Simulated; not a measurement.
A structure of (Si,Ge) alloy cell GeSi (diamond start) off equilibrium:

```
CELL_PARAMETERS angstrom
     11.22841    -0.00147     0.00120
     -0.00147    11.22914     0.00041
      0.00120     0.00041    11.22890
ATOMIC_POSITIONS crystal
  Ge 0.49650 0.00387 0.99931
  Ge 0.74446 0.25485 0.99814
  Si 0.74784 0.00090 0.25745
  Ge 0.00472 0.00258 0.00415
  Si 0.25333 0.25163 0.00428
  Si 0.49529 0.49541 0.99716
  Ge 0.75270 0.74493 0.99830
  Ge 0.24632 0.00025 0.25082
  Si 0.49668 0.25443 0.24699
  Ge 0.74861 0.50078 0.25129
  Si 0.50307 0.99700 0.49623
  Ge 0.75446 0.25008 0.49992
  Ge 0.75224 0.99764 0.74354
  Ge 0.99879 0.50270 0.99617
  Ge 0.25393 0.74553 0.99681
  Si 0.00427 0.24853 0.25390
  Si 0.25478 0.49575 0.25443
  Si 0.50031 0.74823 0.25936
  Ge 0.99658 0.99568 0.49764
  Ge 0.25253 0.25695 0.50011
  Si 0.49694 0.50349 0.50318
  Si 0.74555 0.74995 0.50300
  Ge 0.25457 0.00177 0.75240
  Si 0.49613 0.25694 0.75139
  Si 0.74774 0.50051 0.74657
  Ge 0.00193 0.75152 0.25369
  Si 0.00445 0.49890 0.50278
  Si 0.24763 0.74370 0.49746
  Ge 0.99833 0.25617 0.74733
  Si 0.25275 0.50227 0.74625
  Ge 0.49921 0.74311 0.74788
  Si 0.99786 0.74360 0.74289
  Ge 0.62447 0.12602 0.13052
  Ge 0.87791 0.37180 0.12661
  Si 0.87705 0.12447 0.37176
  Si 0.12798 0.13232 0.12704
  Si 0.37422 0.37612 0.12512
  Ge 0.61691 0.62444 0.12430
  Ge 0.87193 0.87811 0.12875
  Ge 0.37903 0.12640 0.37515
  Ge 0.61893 0.37447 0.37805
  Ge 0.87535 0.62512 0.38279
  Ge 0.61950 0.12704 0.62433
  Si 0.87411 0.38259 0.62345
  Ge 0.87434 0.12576 0.87482
  Ge 0.12876 0.62080 0.12809
  Ge 0.37761 0.87185 0.12883
  Si 0.12315 0.37817 0.37399
  Si 0.37465 0.62331 0.37729
  Si 0.62677 0.87290 0.37741
  Ge 0.12480 0.12555 0.62283
  Si 0.37728 0.38119 0.62748
  Si 0.62665 0.62133 0.62233
  Si 0.87489 0.86624 0.62208
  Si 0.37478 0.13509 0.87612
  Si 0.62077 0.37986 0.87012
  Si 0.87358 0.62326 0.86467
  Si 0.12857 0.87257 0.37990
  Si 0.12643 0.62328 0.62389
  Ge 0.37538 0.87283 0.61949
  Ge 0.13177 0.37602 0.87447
  Si 0.37591 0.61665 0.87287
  Ge 0.62410 0.87379 0.87370
  Ge 0.12190 0.87099 0.87089
```

Computed with PBE (plane waves to 420 eV, PAW). Spin–orbit coupling is left out. Its k-point mesh 2×2×2 shifted by 0.5, 0.5, 0.5, Fermi–Dirac width 0.01 eV.

**Question.** What forces act on the atoms (eV/Å, in the order given), and what is the pressure?

**Answer.** 
```json
[
 {"atom": "Ge1", "Fx": "0.200", "Fy": "-0.012", "Fz": "-0.046"},
 {"atom": "Ge2", "Fx": "0.096", "Fy": "-0.217", "Fz": "-0.091"},
 {"atom": "Si3", "Fx": "0.054", "Fy": "-0.020", "Fz": "-0.208"},
 {"atom": "Ge4", "Fx": "-0.204", "Fy": "0.175", "Fz": "-0.073"},
 {"atom": "Si5", "Fx": "-0.115", "Fy": "0.066", "Fz": "-0.084"},
 {"atom": "Si6", "Fx": "0.051", "Fy": "0.149", "Fz": "0.041"},
 {"atom": "Ge7", "Fx": "-0.164", "Fy": "0.229", "Fz": "-0.129"},
 {"atom": "Ge8", "Fx": "0.093", "Fy": "0.006", "Fz": "0.151"},
 {"atom": "Si9", "Fx": "0.090", "Fy": "-0.158", "Fz": "0.170"},
 {"atom": "Ge10", "Fx": "-0.023", "Fy": "-0.131", "Fz": "0.089"},
 {"atom": "Si11", "Fx": "-0.100", "Fy": "0.102", "Fz": "0.047"},
 {"atom": "Ge12", "Fx": "-0.079", "Fy": "0.118", "Fz": "-0.031"},
 {"atom": "Ge13", "Fx": "-0.020", "Fy": "-0.143", "Fz": "0.242"},
 {"atom": "Ge14", "Fx": "0.042", "Fy": "-0.118", "Fz": "-0.029"},
 {"atom": "Ge15", "Fx": "-0.002", "Fy": "-0.149", "Fz": "0.026"},
 {"atom": "Si16", "Fx": "-0.106", "Fy": "0.070", "Fz": "-0.190"},
 {"atom": "Si17", "Fx": "-0.209", "Fy": "0.162", "Fz": "-0.185"},
 {"atom": "Si18", "Fx": "-0.037", "Fy": "0.114", "Fz": "-0.300"},
 {"atom": "Ge19", "Fx": "0.184", "Fy": "-0.090", "Fz": "0.061"},
 {"atom": "Ge20", "Fx": "-0.062", "Fy": "-0.044", "Fz": "0.018"},
 {"atom": "Si21", "Fx": "0.187", "Fy": "-0.130", "Fz": "-0.023"},
 {"atom": "Si22", "Fx": "0.164", "Fy": "-0.143", "Fz": "-0.002"},
 {"atom": "Ge23", "Fx": "-0.156", "Fy": "0.174", "Fz": "-0.144"},
 {"atom": "Si24", "Fx": "0.087", "Fy": "-0.130", "Fz": "-0.115"},
 {"atom": "Si25", "Fx": "-0.026", "Fy": "-0.031", "Fz": "-0.042"},
 {"atom": "Ge26", "Fx": "0.129", "Fy": "0.002", "Fz": "0.132"},
 {"atom": "Si27", "Fx": "-0.213", "Fy": "0.077", "Fz": "-0.034"},
 {"atom": "Si28", "Fx": "0.065", "Fy": "0.291", "Fz": "0.109"},
 {"atom": "Ge29", "Fx": "-0.019", "Fy": "-0.153", "Fz": "0.019"},
 {"atom": "Si30", "Fx": "-0.065", "Fy": "-0.024", "Fz": "0.157"},
 {"atom": "Ge31", "Fx": "0.118", "Fy": "-0.071", "Fz": "0.068"},
 {"atom": "Si32", "Fx": "0.063", "Fy": "0.179", "Fz": "0.078"},
 {"atom": "Ge33", "Fx": "-0.130", "Fy": "0.085", "Fz": "-0.038"},
 {"atom": "Ge34", "Fx": "-0.054", "Fy": "0.187", "Fz": "0.044"},
 {"atom": "Si35", "Fx": "-0.049", "Fy": "-0.059", "Fz": "0.083"},
 {"atom": "Si36", "Fx": "-0.008", "Fy": "-0.250", "Fz": "-0.003"},
 {"atom": "Si37", "Fx": "0.074", "Fy": "-0.111", "Fz": "0.041"},
 {"atom": "Ge38", "Fx": "0.165", "Fy": "-0.137", "Fz": "0.028"},
 {"atom": "Ge39", "Fx": "0.103", "Fy": "-0.060", "Fz": "0.064"},
 {"atom": "Ge40", "Fx": "-0.037", "Fy": "-0.006", "Fz": "-0.186"},
 {"atom": "Ge41", "Fx": "0.021", "Fy": "0.162", "Fz": "-0.183"},
 {"atom": "Ge42", "Fx": "-0.023", "Fy": "0.058", "Fz": "-0.124"},
 {"atom": "Ge43", "Fx": "0.088", "Fy": "-0.089", "Fz": "0.051"},
 {"atom": "Si44", "Fx": "0.152", "Fy": "-0.230", "Fz": "0.057"},
 {"atom": "Ge45", "Fx": "0.021", "Fy": "0.075", "Fz": "-0.065"},
 {"atom": "Ge46", "Fx": "0.007", "Fy": "0.143", "Fz": "0.048"},
 {"atom": "Ge47", "Fx": "-0.117", "Fy": "0.033", "Fz": "-0.012"},
 {"atom": "Si48", "Fx": "0.220", "Fy": "-0.126", "Fz": "0.126"},
 {"atom": "Si49", "Fx": "-0.027", "Fy": "-0.063", "Fz": "0.051"},
 {"atom": "Si50", "Fx": "-0.015", "Fy": "0.072", "Fz": "0.055"},
 {"atom": "Ge51", "Fx": "-0.046", "Fy": "0.058", "Fz": "0.100"},
 {"atom": "Si52", "Fx": "-0.129", "Fy": "-0.025", "Fz": "-0.116"},
 {"atom": "Si53", "Fx": "-0.163", "Fy": "0.185", "Fz": "0.004"},
 {"atom": "Si54", "Fx": "-0.147", "Fy": "0.270", "Fz": "-0.003"},
 {"atom": "Si55", "Fx": "0.005", "Fy": "-0.294", "Fz": "0.107"},
 {"atom": "Si56", "Fx": "0.141", "Fy": "-0.052", "Fz": "0.187"},
 {"atom": "Si57", "Fx": "0.052", "Fy": "-0.044", "Fz": "0.353"},
 {"atom": "Si58", "Fx": "-0.198", "Fy": "-0.021", "Fz": "-0.274"},
 {"atom": "Si59", "Fx": "0.075", "Fy": "-0.096", "Fz": "0.007"},
 {"atom": "Ge60", "Fx": "-0.024", "Fy": "-0.122", "Fz": "-0.059"},
 {"atom": "Ge61", "Fx": "-0.056", "Fy": "0.077", "Fz": "-0.040"},
 {"atom": "Si62", "Fx": "-0.102", "Fy": "0.246", "Fz": "-0.045"},
 {"atom": "Ge63", "Fx": "0.067", "Fy": "0.053", "Fz": "-0.037"},
 {"atom": "Ge64", "Fx": "0.114", "Fy": "-0.072", "Fz": "0.094"}
]
```

Pressure: -0.44 GPa.
